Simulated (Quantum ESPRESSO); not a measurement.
**Habitual settings against a tight run: WBr₆ (R-3, 7 atoms in the cell)**

Self-consistent single point.

```
CELL_PARAMETERS angstrom
      3.31304     1.91278     6.02517
     -3.31304     1.91278     6.02517
      0.00000    -3.82557     6.02517
ATOMIC_POSITIONS crystal
  W  0.00000 0.00000 0.00000
  Br 0.22963 0.61674 0.91560
  Br 0.77037 0.38326 0.08440
  Br 0.91560 0.22963 0.61674
  Br 0.08440 0.77037 0.38326
  Br 0.61674 0.91560 0.22963
  Br 0.38326 0.08440 0.77037
```

Method of the run: LDA (PW92), PseudoDojo standard norm-conserving (LDA) pseudopotentials (plane waves; Quantum ESPRESSO).

Base settings: ecutwfc = 70 Ry; occupations = smearing; smearing = gauss; degauss = 0.0036749 Ry; potentials = {W: W.upf, Br: Br.upf}; K_POINTS = automatic 3 3 3 0 0 0; conv_thr = 1e-11 Ry.

Tight run (finer mesh or higher cutoff; not a proven limit): ecutwfc: 70 Ry → 98 Ry; conv_thr: 1e-11 Ry → 7.3e-11 Ry; K_POINTS: automatic 3 3 3 0 0 0 → automatic 5 5 5 0 0 0. It gave top of the valence band (on the code's own zero) 2.08 eV; gap on the k-point mesh 0.88 eV; pressure -3.89 GPa; largest force (vector length) 0.630 eV/Å.

Quick runs, as changes from the base:
- A: the base itself
- B: ecutwfc: 70 Ry → 35 Ry; conv_thr: 1e-11 Ry → 7.3e-05 Ry; K_POINTS: automatic 3 3 3 0 0 0 → automatic 4 4 4 0 0 0
- C: ecutwfc: 70 Ry → 52 Ry; smearing: gauss → fd; degauss: 0.0036749 Ry → 0.0147 Ry; K_POINTS: automatic 3 3 3 0 0 0 → automatic 4 4 4 0 0 0; potentials: PseudoDojo standard norm-conserving (PBESOL) [PBEsol]
- D: ecutwfc: 70 Ry → 45 Ry; smearing: gauss → mp; degauss: 0.0036749 Ry → 0.019992 Ry; conv_thr: 1e-11 Ry → 7.3e-06 Ry; potentials: PseudoDojo standard norm-conserving (PBESOL) [PBEsol]

Energies are extrapolated to zero smearing width, which holds to low order in the width alone (under cold and Methfessel-Paxton smearing the free energy itself is taken).

Dashes: pressure of B, D, not trusted under this conv_thr with d or f elements; energy of C, D, another energy zero; time of D, under 30 s.

Gaps are read on each run's own mesh, which may miss the band edges.

† marks runs with another functional, U, potentials or spin treatment: their distance from the tight run is not a convergence error alone.

The count of work is k-points × plane waves × bands × iterations; it is no time. Core times come from one kind of shared machine and are given to one figure; runs under 30 s give none.

The starting cell comes from a database of computed structures (which also holds hypothetical and non-ambient phases and stackings), without a prior relaxation at this level. Its lattice was rescaled by a random factor within 2.5 % of one. Spin-orbit coupling is off. In the base run, with a pressure of about -4 GPa the cell is away from its equilibrium volume at this level.

| run | energy less tight (meV/atom) | pressure less tight (GPa) | largest miss in a force vector (eV/Å) | gap on the mesh less tight (eV) | count of work / tight | core time / tight (rough) |
|---|---|---|---|---|---|---|
| A | 3.7 | 0.06 | 0.008 | -0.013 | 0.17 | 0.2 |
| B | 204.3 | – | 0.023 | -0.028 | 0.065 | 0.05 |
| C† | – | 1.53 | 0.182 | 0.110 | 0.26 | 0.2 |
| D† | – | – | 0.127 | 0.029 | 0.048 | – |

Among the runs at the tight run's level, the energy misses run from 3.7 to 204.3 meV/atom.

Left out of this page: 1 run of the series unsound by tests on forces, stress, charge or solver warnings; 1 run of the series outside the window shown, repeating another row's setting, or not comparable.
